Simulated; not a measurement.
Base system: Au in the fcc (Cu type) structure (space group Fm-3m, No. 225; a = 4.124 Å).

The other end (x = 1) is Cu in the fcc (Cu type) structure (space group Fm-3m, No. 225): 11.44 Å³/atom, gap zero.

Level of theory: r2SCAN (PAW; 500 eV plane waves; without spin-orbit coupling).

Cu replaces a fraction x of Au; each row is one arrangement (x, atoms in the cell, starting space group or random), fully relaxed.

One change was made to it. Results:

The shortest interatomic distance decreases by 25.8 pm, from 291.6 pm to 265.8 pm; the deviation of the volume from the linear (Vegard-type) interpolation comes out as +1.8 %.

Q: Which change produced these results?
A. x(Cu) = 0.75, 4 atoms, C2/m
B. x(Cu) = 0.5, 4 atoms, I4_1/amd
C. x(Cu) = 0.333, 3 atoms, P-3m1

A: C, x(Cu) = 0.333, 3 atoms, P-3m1. For comparison, the shortest interatomic distance in the other runs: x(Cu) = 0.5, 4 atoms, I4_1/amd gives 269.0 pm; x(Cu) = 0.75, 4 atoms, C2/m gives 253.8 pm.

These are small ordered cells, not random alloys; other orderings at the same x differ. Stability against distortions was not tested. All final runs are without spin polarisation.
